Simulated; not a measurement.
# Li2O2, pressure series

The reference is Li$_{2}$O$_{2}$ (space group P6_3/mmc, No. 194; a = 3.123 Å, c = 7.565 Å; with O–O pairs, as in a peroxide).

Cell and atoms are relaxed at each pressure.

Levels (PAW): PBEsol (420 eV, spin-orbit coupling left out); r2SCAN (500 eV, spin-orbit coupling left out); HSE06 (420 eV, spin-orbit coupling left out).

Band gaps by level, all at the geometries relaxed with PBEsol:

```json
[
 {"case": "base", "PBEsol": "2.20 eV", "r2SCAN": "2.90 eV", "HSE06": "4.51 eV"},
 {"case": "pressure −2 GPa", "PBEsol": "2.16 eV", "r2SCAN": "2.86 eV", "HSE06": "4.45 eV"},
 {"case": "pressure −1 GPa", "PBEsol": "2.18 eV", "r2SCAN": "2.88 eV", "HSE06": "4.48 eV"},
 {"case": "pressure 0.7 GPa", "PBEsol": "2.21 eV", "r2SCAN": "2.92 eV", "HSE06": "(withheld)"},
 {"case": "pressure 1.5 GPa", "PBEsol": "2.23 eV", "r2SCAN": "2.93 eV", "HSE06": "4.55 eV"},
 {"case": "pressure 3 GPa", "PBEsol": "2.25 eV", "r2SCAN": "2.96 eV", "HSE06": "4.58 eV"},
 {"case": "pressure 5 GPa", "PBEsol": "2.28 eV", "r2SCAN": "2.99 eV", "HSE06": "4.63 eV"},
 {"case": "pressure 10 GPa", "PBEsol": "2.34 eV", "r2SCAN": "3.06 eV", "HSE06": "(withheld)"}
]
```

Problem. Some entries are withheld; estimate them.

Solution. 
- pressure 0.7 GPa, HSE06: 4.53 eV
- pressure 10 GPa, HSE06: 4.72 eV

Single points use the geometry relaxed with PBEsol. The hybrid gap comes from the SCF mesh plus the semilocal run's edge points and a few special points and is an upper bound. Load acts through the strain it causes; cell and atoms are relaxed under it. No phonon test of stability was made. Competing high-pressure phases were not computed.
